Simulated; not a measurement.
ZnSe in the zinc blende type, held in plane at the (001) lattices named and relaxed along the normal at PBE; compressive side. Left out are strains over 5 %, unequal in-plane strains and gaps under 0.1 eV.

Method: PBE (plane waves to 420 eV, PAW). Scalar-relativistic, without spin–orbit coupling; with elements this heavy it can move edges by tenths of an eV.

| in-plane lattice of | in-plane strain (%) | PBE gap (eV) |
|---|---|---|
| BeTe -3 % | -4.160 | 1.15 |
| GaP | -3.940 | 1.15 |
| ZnS +2 % | -3.140 | 1.16 |
| ZnSe -3 % | -2.990 | 1.16 |
| Ge -3 % | -2.430 | 1.16 |
| BeTe -1 % | -2.190 | 1.16 |
| ZnSe -2 % | -1.990 | 1.16 |
| Ge -2 % | -1.420 | 1.16 |
| BeTe | -1.200 | 1.16 |
| MgS | -0.6000 | 1.16 |
| Ge -1 % | -0.4200 | 1.16 |
| BeTe +1 % | -0.2100 | 1.15 |

Problem. Does y = a + b x describe these rows, with x the second column and y the third?

Solution. The values span 0.01 only, too little against rounding and scatter for a fit to tell much.
